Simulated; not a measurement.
We look at the formation energy of the neutral V_C in TaC (rock salt, Fm-3m). Reaction: 8 TaC (rock salt) → cell A + C (graphite).

Cell A: a supercell of 16 sites of TaC (rock salt, Fm-3m) with one empty C site amid 6 Ta; spin state with PBE: run without spin, k-point mesh 6×6×6.
```
CELL_PARAMETERS angstrom
      6.28601     0.00000     0.00000
      3.14301     5.44384     0.00000
      3.14301     1.81461     5.13251
ATOMIC_POSITIONS crystal
  Ta 0.00000 0.00000 0.00000
  Ta 0.99829 0.99829 0.50171
  C  0.25000 0.25000 0.75000
  Ta 0.99829 0.50171 0.99829
  C  0.25000 0.75000 0.25000
  Ta 0.99829 0.50171 0.50171
  C  0.25000 0.75000 0.75000
  Ta 0.50171 0.99829 0.99829
  C  0.75000 0.25000 0.25000
  Ta 0.50171 0.99829 0.50171
  C  0.75000 0.25000 0.75000
  Ta 0.50171 0.50171 0.99829
  C  0.75000 0.75000 0.25000
  Ta 0.50000 0.50000 0.50000
  C  0.75000 0.75000 0.75000
```

Reference: C (graphite, P6₃/mmc), 4 atoms in the cell, k-point mesh 18×18×6 on the run's own vectors. Conventional cell: a = b = 2.465 Å, c = 6.741 Å, α = β = 90.00°, γ = 120.00°.

Reference: TaC (rock salt, Fm-3m), 16 atoms in the cell, the relaxed perfect crystal repeated, atoms not moved again, k-point mesh 6×6×6 on the run's own vectors.

All numbers come from an electronic-structure code, plane waves with PAW, its PAW set soft_1, cutoff 420 eV, 500 eV for r2SCAN. The structures are at rest with PBE+D3(BJ), within the held lattices; other levels are single points on them. Neutral cells; Fermi-Dirac smearing of at most 0.05 eV in the solids, energies taken to zero width. The lattices are those relaxed with PBE+D3(BJ), so at other levels the solids can be strained, which adds to the spread. A dispersion term (D3(BJ), or D4 for r2SCAN) was computed beside these levels and is taken off wherever the name lacks it. Space groups of crystals are read within 0.01 Å. Nuclei at rest; no vibrational terms. No structure search was made; lower ones may exist. The runs are scalar-relativistic, without spin-orbit coupling. No correction for cell size. The cell is small for its defects, so this is an ordered compound on the host's lattice rather than an isolated defect. The value holds for the reservoirs listed; other chemical potentials shift it. Cell A has symmetry Fm-3m within 0.02 Å and got no random move, so less symmetric positions, which may lie lower, weren't tried.

### Question
Predict the value from r2SCAN.

### Answer
0.82 eV, for 8 TaC (rock salt) → cell A + C (graphite).

### Question
What do the other levels give, and how wide is the spread?

### Answer
| Method | value (eV) | less r2SCAN |
|---|---|---|
| PBE | 0.58 | -0.24 |
| PBE+D3(BJ) | 0.86 | 0.04 |

The levels shown span 0.28 eV, from PBE (0.58) to PBE+D3(BJ) (0.86).
